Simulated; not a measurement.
Consider this model of liquid or glassy (it is in mid-quench) indium oxide (In$_{42}$O$_{63}$). The frame is taken from the quench, at a set temperature of 1080 K (mean kinetic temperature of the ramp that ends there 1261 K), run with the CHGNet potential and a short-range wall. O atoms were pushed apart under 1.9 Å during the dynamics, to hinder bonds among them. The volume is set by the preparation, not predicted. It is a model cell: composition and starting density were chosen by hand, and all elements were melted together. Levels lie close to the Fermi energy in this frame, and no moments were tried. The stretch lasted under a few ps.

```yaml
crystal:
  lattice:
    - [11.56313, 0.00000, 0.00000]
    - [0.00000, 11.56313, 0.00000]
    - [0.00000, 0.00000, 11.56313]
  atoms:
    - { symbol: In, position: [0.31498, 0.12247, 0.81694] }
    - { symbol: In, position: [0.14298, 0.35683, 0.92132] }
    - { symbol: In, position: [0.69908, 0.01819, 0.72282] }
    - { symbol: In, position: [0.69597, 0.90209, 0.34453] }
    - { symbol: In, position: [0.20115, 0.30088, 0.33770] }
    - { symbol: In, position: [0.53723, 0.46940, 0.47385] }
    - { symbol: In, position: [0.95613, 0.35561, 0.41967] }
    - { symbol: In, position: [0.06645, 0.76560, 0.38345] }
    - { symbol: In, position: [0.40088, 0.72821, 0.41561] }
    - { symbol: In, position: [0.80752, 0.49476, 0.63599] }
    - { symbol: In, position: [0.21764, 0.54611, 0.25108] }
    - { symbol: In, position: [0.20361, 0.64779, 0.92309] }
    - { symbol: In, position: [0.27989, 0.30727, 0.60130] }
    - { symbol: In, position: [0.85619, 0.02306, 0.10516] }
    - { symbol: In, position: [0.47575, 0.97893, 0.54618] }
    - { symbol: In, position: [0.95371, 0.70654, 0.05367] }
    - { symbol: In, position: [0.71517, 0.20348, 0.47794] }
    - { symbol: In, position: [0.15543, 0.12081, 0.11075] }
    - { symbol: In, position: [0.58483, 0.29786, 0.78034] }
    - { symbol: In, position: [0.45449, 0.82666, 0.87046] }
    - { symbol: In, position: [0.51620, 0.62795, 0.16431] }
    - { symbol: In, position: [0.94883, 0.44855, 0.14796] }
    - { symbol: In, position: [0.46733, 0.18278, 0.31322] }
    - { symbol: In, position: [0.68598, 0.33731, 0.18287] }
    - { symbol: In, position: [0.95190, 0.50586, 0.84596] }
    - { symbol: In, position: [0.59203, 0.09166, 0.00308] }
    - { symbol: In, position: [0.19888, 0.94073, 0.62041] }
    - { symbol: In, position: [0.59225, 0.72519, 0.61820] }
    - { symbol: In, position: [0.43865, 0.51849, 0.74562] }
    - { symbol: In, position: [0.29710, 0.81252, 0.14562] }
    - { symbol: In, position: [0.07599, 0.94682, 0.86516] }
    - { symbol: In, position: [0.93758, 0.06205, 0.40522] }
    - { symbol: In, position: [0.93076, 0.15802, 0.68613] }
    - { symbol: In, position: [0.62034, 0.82854, 0.09489] }
    - { symbol: In, position: [0.88656, 0.24905, 0.94666] }
    - { symbol: In, position: [0.78410, 0.79266, 0.88864] }
    - { symbol: In, position: [0.40246, 0.34877, 0.05914] }
    - { symbol: In, position: [0.83133, 0.62311, 0.36236] }
    - { symbol: In, position: [0.13751, 0.58409, 0.59484] }
    - { symbol: In, position: [0.90906, 0.81644, 0.62741] }
    - { symbol: In, position: [0.64746, 0.53299, 0.95147] }
    - { symbol: In, position: [0.23612, 0.01972, 0.36210] }
    - { symbol: O, position: [0.97505, 0.52924, 0.51281] }
    - { symbol: O, position: [0.91380, 0.87962, 0.80673] }
    - { symbol: O, position: [0.00613, 0.31495, 0.80489] }
    - { symbol: O, position: [0.33035, 0.89758, 0.48154] }
    - { symbol: O, position: [0.64808, 0.00082, 0.16895] }
    - { symbol: O, position: [0.55522, 0.46065, 0.11943] }
    - { symbol: O, position: [0.18970, 0.63369, 0.42780] }
    - { symbol: O, position: [0.50344, 0.87791, 0.68320] }
    - { symbol: O, position: [0.17367, 0.86964, 0.27191] }
    - { symbol: O, position: [0.45145, 0.80184, 0.24328] }
    - { symbol: O, position: [0.61155, 0.31402, 0.37598] }
    - { symbol: O, position: [0.72884, 0.83440, 0.68868] }
    - { symbol: O, position: [0.51513, 0.43297, 0.89021] }
    - { symbol: O, position: [0.67793, 0.71137, 0.24787] }
    - { symbol: O, position: [0.29728, 0.14389, 0.24213] }
    - { symbol: O, position: [0.63454, 0.91612, 0.92416] }
    - { symbol: O, position: [0.54932, 0.69408, 0.00043] }
    - { symbol: O, position: [0.49725, 0.37762, 0.61875] }
    - { symbol: O, position: [0.27435, 0.47367, 0.63712] }
    - { symbol: O, position: [0.27853, 0.46015, 0.96011] }
    - { symbol: O, position: [0.06565, 0.44696, 0.28104] }
    - { symbol: O, position: [0.03388, 0.27423, 0.05354] }
    - { symbol: O, position: [0.12499, 0.55524, 0.79051] }
    - { symbol: O, position: [0.86919, 0.80056, 0.43934] }
    - { symbol: O, position: [0.84927, 0.32105, 0.56823] }
    - { symbol: O, position: [0.76627, 0.18018, 0.06777] }
    - { symbol: O, position: [0.85659, 0.21277, 0.35253] }
    - { symbol: O, position: [0.71430, 0.42224, 0.79378] }
    - { symbol: O, position: [0.98349, 0.66022, 0.24012] }
    - { symbol: O, position: [0.69399, 0.56794, 0.52298] }
    - { symbol: O, position: [0.84206, 0.97177, 0.28771] }
    - { symbol: O, position: [0.07415, 0.75680, 0.58213] }
    - { symbol: O, position: [0.54340, 0.07963, 0.43514] }
    - { symbol: O, position: [0.89753, 0.62406, 0.73254] }
    - { symbol: O, position: [0.25953, 0.64903, 0.10783] }
    - { symbol: O, position: [0.81256, 0.62159, 0.96254] }
    - { symbol: O, position: [0.50648, 0.15452, 0.86769] }
    - { symbol: O, position: [0.80153, 0.40341, 0.05292] }
    - { symbol: O, position: [0.36975, 0.30854, 0.41439] }
    - { symbol: O, position: [0.81934, 0.45080, 0.30597] }
    - { symbol: O, position: [0.27800, 0.37869, 0.18411] }
    - { symbol: O, position: [0.12459, 0.29658, 0.50259] }
    - { symbol: O, position: [0.03878, 0.51812, 0.01056] }
    - { symbol: O, position: [0.52700, 0.23274, 0.13972] }
    - { symbol: O, position: [0.09265, 0.11633, 0.27915] }
    - { symbol: O, position: [0.80788, 0.11345, 0.82879] }
    - { symbol: O, position: [0.36399, 0.66220, 0.84198] }
    - { symbol: O, position: [0.83318, 0.03478, 0.55867] }
    - { symbol: O, position: [0.08577, 0.06635, 0.71469] }
    - { symbol: O, position: [0.58930, 0.81691, 0.46431] }
    - { symbol: O, position: [0.06422, 0.75651, 0.93104] }
    - { symbol: O, position: [0.09013, 0.97489, 0.47264] }
    - { symbol: O, position: [0.57605, 0.65381, 0.78864] }
    - { symbol: O, position: [0.80726, 0.84661, 0.06104] }
    - { symbol: O, position: [0.41624, 0.90469, 0.03954] }
    - { symbol: O, position: [0.02093, 0.05059, 0.00050] }
    - { symbol: O, position: [0.43738, 0.61715, 0.56003] }
    - { symbol: O, position: [0.40403, 0.57438, 0.31203] }
    - { symbol: O, position: [0.62623, 0.17427, 0.64532] }
    - { symbol: O, position: [0.33601, 0.07841, 0.62741] }
    - { symbol: O, position: [0.26055, 0.27881, 0.78236] }
    - { symbol: O, position: [0.25499, 0.89459, 0.80315] }
    - { symbol: O, position: [0.27038, 0.18161, 0.99652] }
```

These are PBE, scalar-relativistic without spin-orbit coupling (plane waves to 420 eV, PAW) values and carry that method's errors. Sampling: the zone centre alone; Fermi-Dirac width 0.1 eV; no spin polarisation. One k-point is coarse where levels lie close to the Fermi energy, as here: forces can move by some tenths of an eV/Å on a denser mesh.

Q: What static pressure (without the ions' kinetic part) does the frame have on this sampling and cutoff?

A: -2.19 GPa

Q: Predict the force on each atom.

A: 
```tsv
atom	Fx	Fy	Fz
In1	0.83	-1.82	0.45
In2	1.50	-1.15	-0.04
In3	-0.68	-0.90	-0.53
In4	-1.18	-1.68	0.10
In5	0.71	-0.81	-1.34
In6	-0.77	-0.21	-1.03
In7	-0.14	1.72	0.77
In8	-0.41	0.51	0.43
In9	-0.17	0.15	-0.42
In10	0.60	-0.75	0.08
In11	0.97	0.14	0.42
In12	1.39	-1.48	0.06
In13	0.98	-1.84	-0.54
In14	-0.74	-0.71	0.97
In15	-0.71	-0.39	1.94
In16	-0.45	-0.37	2.63
In17	-0.50	0.31	1.18
In18	-1.11	0.93	0.11
In19	0.13	-0.35	-1.58
In20	-0.24	-0.67	-0.88
In21	-1.34	-0.45	3.35
In22	-0.28	-0.82	0.58
In23	-0.01	1.53	-0.40
In24	-0.08	0.02	0.91
In25	0.18	0.41	0.53
In26	0.70	-0.67	2.74
In27	0.11	-0.06	0.60
In28	0.50	-0.51	0.93
In29	-1.24	1.32	-0.57
In30	0.86	2.07	0.49
In31	-0.12	-1.24	-0.51
In32	2.08	-0.66	-0.34
In33	0.12	0.64	-0.08
In34	0.17	2.37	1.44
In35	-0.43	-0.06	0.13
In36	-1.18	-0.12	-2.39
In37	-0.14	0.52	-0.87
In38	-0.61	0.77	0.13
In39	-0.85	-0.59	0.85
In40	-0.86	-0.53	0.28
In41	1.00	0.12	-0.91
In42	-1.22	-1.01	-0.25
O43	-1.09	-0.47	-0.21
O44	0.95	0.72	-0.96
O45	-1.92	0.23	0.49
O46	-1.01	-0.79	-0.98
O47	-0.53	-0.84	-0.53
O48	0.69	0.03	-0.38
O49	0.97	0.51	-2.00
O50	-0.10	-0.14	2.02
O51	0.53	-0.24	-0.86
O52	-0.18	-0.62	0.33
O53	-0.08	0.41	-1.02
O54	0.91	0.17	0.36
O55	-1.61	-1.71	0.09
O56	0.27	0.16	-0.14
O57	1.69	-0.71	1.06
O58	-0.44	0.38	-1.11
O59	0.37	-0.48	0.43
O60	-0.40	-0.08	2.29
O61	0.35	1.94	0.58
O62	0.72	-0.24	0.40
O63	0.75	-1.63	1.04
O64	0.03	0.74	0.29
O65	-0.62	-0.59	-0.93
O66	0.43	-1.30	0.08
O67	-0.33	-1.03	0.87
O68	-0.32	-0.83	-0.31
O69	-0.16	0.15	0.28
O70	1.85	0.43	-0.21
O71	-0.51	0.53	-0.84
O72	-0.62	0.59	-0.83
O73	1.30	0.48	-1.37
O74	0.56	1.35	0.30
O75	2.36	1.14	-2.40
O76	-1.22	0.54	-1.18
O77	-0.48	-0.48	-0.42
O78	-0.04	0.54	-0.39
O79	-0.65	0.31	-0.76
O80	-0.24	-0.12	-0.45
O81	-0.68	-0.17	0.85
O82	0.33	-0.19	-0.93
O83	-0.74	0.46	0.90
O84	-0.71	-0.30	-0.80
O85	-0.30	0.78	-0.48
O86	0.22	-0.56	-0.23
O87	-1.38	0.54	0.65
O88	1.08	1.20	-0.23
O89	-0.50	0.79	-0.07
O90	0.14	1.07	0.71
O91	-0.20	-0.46	0.61
O92	-0.78	0.99	-0.80
O93	0.52	1.55	0.31
O94	-0.02	0.01	-0.09
O95	0.63	-0.40	-0.80
O96	1.92	-0.09	0.30
O97	-0.29	-0.21	-1.13
O98	-0.64	-0.65	1.00
O99	1.36	0.43	-0.25
O100	0.68	-0.25	-0.17
O101	0.75	-1.07	0.15
O102	-0.61	0.76	0.66
O103	-0.31	1.31	-0.89
O104	-0.81	1.39	-0.04
O105	0.77	0.33	-1.27
```
(forces in eV/Å)
